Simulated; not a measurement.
**(ZnSe)4/(MgS)4 wurtzite (10-10) superlattice on ZnSe (ZnSe and MgS held in this type, which need not be the stable form)**

A (10-10) superlattice of 4 layers of ZnSe and 4 of MgS (both in the wurtzite type), in-plane lattice that of ZnSe; the cell holds Zn8Se8Mg8S8 (ZnSe and MgS held in this type, which need not be the stable form). Offsets are the edge of MgS less that of ZnSe.

Values marked by level come from PBE (plane waves to 420 eV, PAW); HSE06 (plane waves to 420 eV, PAW). Geometries and values that name no level are of the first. Spin–orbit coupling is left out; PBE gaps are too small against experiment. Its k-point mesh 6×4×1, Fermi–Dirac width 0.01 eV. HSE06 ran on meshes of its own (5×3×3); its edges and gaps are taken over the mesh and over extra points off it, mostly where PBE has its edges.

| Item | Value |
|---|---|
| period | 27.91 Å |
| in-plane lattice vector | 4.048 Å |
| strain of bulk MgS held on this lattice, in plane and along the normal | -0.17 and +2.37 %, then -0.96 % |
| PBE gap of the superlattice over the mesh and listed points off it | 1.58 eV |
| valence offset, MgS less ZnSe (PBE) | -1.25 eV |
| valence offset, MgS less ZnSe (HSE06 edges on the PBE line-up) | -1.35 eV |

```
CELL_PARAMETERS angstrom
      4.04775     0.00000     0.00000
      0.00000     6.64665     0.00000
      0.00000     0.00000    27.91366
ATOMIC_POSITIONS crystal
  Zn 0.00000 0.99141 0.99928
  Se 0.00000 0.36568 0.00198
  Zn 0.50000 0.49051 0.04370
  Se 0.50000 0.86531 0.04139
  Zn 0.50000 0.99121 0.12529
  Se 0.50000 0.36530 0.12716
  Zn 0.00000 0.49150 0.16873
  Se 0.00000 0.86566 0.16721
  Zn 0.00000 0.99150 0.25091
  Se 0.00000 0.36566 0.25243
  Zn 0.50000 0.49121 0.29435
  Se 0.50000 0.86530 0.29248
  Zn 0.50000 0.99051 0.37594
  Se 0.50000 0.36531 0.37825
  Zn 0.00000 0.49141 0.42035
  Se 0.00000 0.86568 0.41766
  Mg 0.00000 0.01062 0.50384
  S  0.00000 0.38375 0.50132
  Mg 0.50000 0.51067 0.54231
  S  0.50000 0.88487 0.54455
  Mg 0.50000 0.01054 0.62763
  S  0.50000 0.38566 0.62598
  Mg 0.00000 0.51007 0.66751
  S  0.00000 0.88522 0.66878
  Mg 0.00000 0.01007 0.75213
  S  0.00000 0.38522 0.75086
  Mg 0.50000 0.51054 0.79201
  S  0.50000 0.88566 0.79366
  Mg 0.50000 0.01067 0.87733
  S  0.50000 0.38487 0.87509
  Mg 0.00000 0.51062 0.91580
  S  0.00000 0.88375 0.91832
```
